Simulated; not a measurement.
Starting structure for the (101) surface of tetragonal HfO2 (a metastable polymorph) in its 1x1 cell (cut with top plane O, bottom plane O), relaxed from an ideal cut (the real face may reconstruct), outermost plane spacing 1.15 Å in the ideal cut (one of several cuts of this face), with 2 O a cell over the bulk's ratio, from a spin-polarised start.

```xyz
26
Lattice="3.6044 0.0000 0.0000 0.0000 6.3798 0.0000 0.0000 0.0000 29.5000" Properties=species:S:1:pos:R:3 pbc="T T T"
O      0.0000     4.5222     8.2272
O      1.8022     3.0111     9.3767
O      0.0000     0.3142     9.7142
Hf     0.0000     4.3435    10.2890
Hf     1.8022     1.1536    10.2890
O      1.8022     5.1828    10.8637
O      0.0000     2.4859    11.2012
O      1.8022     0.9748    12.3507
O      0.0000     4.6576    12.6883
Hf     0.0000     2.3071    13.2630
Hf     1.8022     5.4970    13.2630
O      1.8022     3.1465    13.8377
O      0.0000     0.4496    14.1753
O      1.8022     5.3182    15.3247
O      0.0000     2.6213    15.6623
Hf     0.0000     0.2708    16.2370
Hf     1.8022     3.4607    16.2370
O      1.8022     1.1102    16.8117
O      0.0000     4.7930    17.1493
O      1.8022     3.2819    18.2988
O      0.0000     0.5849    18.6363
Hf     0.0000     4.6142    19.2110
Hf     1.8022     1.4243    19.2110
O      1.8022     5.4536    19.7858
O      0.0000     2.7567    20.1233
O      1.8022     1.2455    21.2728
```

Computed with PBE (plane waves to 420 eV, PAW).

Model: 26-atom slab, Hf8O18, 13.0 Å thick at the start, 7x4x1 mesh, Fermi-Dirac 0.025 eV, dipole correction, all atoms relaxed; symmetry of the start imposed; spin-polarised from one start with parallel moments (other orders not tried), no spin-orbit, no U.

Question: Which atoms move most when this structure relaxes, how far, and what energy is gained?

Answer: the energy falls by 0.38 eV. The run ends with a moment of 4.0 μB a cell. Moves over a fifth of the largest (Å, atoms counted from 1):

```json
[
 {"atom": "O1", "Δx": "0.00", "Δy": "-0.64", "Δz": "-0.03"},
 {"atom": "O26", "Δx": "0.00", "Δy": "0.64", "Δz": "0.03"}
]
```

Path of the relaxation:

| step | E − E_final (eV) | largest force component (eV/Å) |
|---|---|---|
| 1 | 0.378 | 0.321 |
| 2 | 0.232 | 0.311 |
| 4 | 0.042 | 0.371 |
| 5 | 0.024 | 0.256 |
| 6 | 0.010 | 0.206 |
| 7 | 0.002 | 0.099 |
| 9 | 0.000 | 0.017 |
| 10 | 0.000 | 0.017 |
